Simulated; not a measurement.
Take BAs in the zinc blende structure (space group F-43m, No. 216; a = 4.768 Å) as the base.

Now apply this change: a fraction x = 0.5 of the B sites is given to Ga, ordered in a cell of 8 atoms (starting symmetry I-42d) and fully relaxed.

The other end (x = 1) is GaAs in the zinc blende structure (space group F-43m, No. 216): 22.65 Å³/atom, gap 0.42 eV.

Levels (PAW): PBEsol (420 eV, scalar-relativistic without spin-orbit coupling); PBEsol+SOC (420 eV, with spin-orbit coupling).

The geometry is relaxed with PBEsol.

| Item | Value |
|---|---|
| PBEsol pressure | 0.01 GPa |
| PBEsol band gap | 0.77 eV |
| PBEsol smallest direct gap | 0.92 eV |
| PBEsol width of the top valence band | 1.76 eV |

Q: What does PBEsol+SOC give at this geometry for the pressure, band gap, smallest direct gap and width of the top valence band?

A: The pressure is nearly the same (0.01 GPa against -0.01 GPa); the band gap shrinks by 0.10 eV, from 0.77 eV to 0.67 eV; the smallest direct gap falls by 0.10 eV (0.92 eV → 0.82 eV); the width of the top valence band grows by 0.06 eV (1.76 eV → 1.82 eV).

Single points use the geometry relaxed with PBEsol. The spin-orbit shifts are approximate. These are small ordered cells, not random alloys; other orderings at the same x differ. Whether these cells are dynamically stable was not tested.
